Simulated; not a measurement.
## Pb(S,Se,Te) alloys, rock salt start, 16-atom cells

Cells and atoms relaxed. Order is of the mixed sites (0 random, negative unlike neighbours favoured); cells of high symmetry are ordered arrangements. Sheared cells and those that changed their type are left out. Enthalpies are against end members in the rock salt type.

All values below come from PBE (plane waves to 420 eV, PAW). Scalar-relativistic, without spin–orbit coupling; with elements this heavy it can move edges by tenths of an eV.

```tsv
site fractions	space group	order in the first shell	volume (Å³/atom)	mixing enthalpy (meV a site of the first mixed sublattice)	PBE gap (eV)
(1) S 0.125, Se 0.250, Te 0.625	Immm	-0.18	33.20	75	0.19
(2) S 0.125, Se 0.500, Te 0.375	C2/m	-0.12	31.61	30	0.32
(3) S 0.125, Se 0.500, Te 0.375	R-3m	-0.05	31.69	44	0.26
(4) S 0.125, Se 0.500, Te 0.375	I4/mmm	-0.26	31.76	57	0.29
(5) S 0.125, Se 0.500, Te 0.375	R-3m	-0.05	31.69	44	0.26
(6) S 0.250, Se 0.375, Te 0.375	C2/m	-0.14	31.51	89	0.24
(7) S 0.375, Se 0.375, Te 0.250	C2/m	-0.14	___	74	0.24
```

### Question
Fill in the missing entries.

### Answer

- (7) S 0.375, Se 0.375, Te 0.250, volume (Å³/atom): 30.37
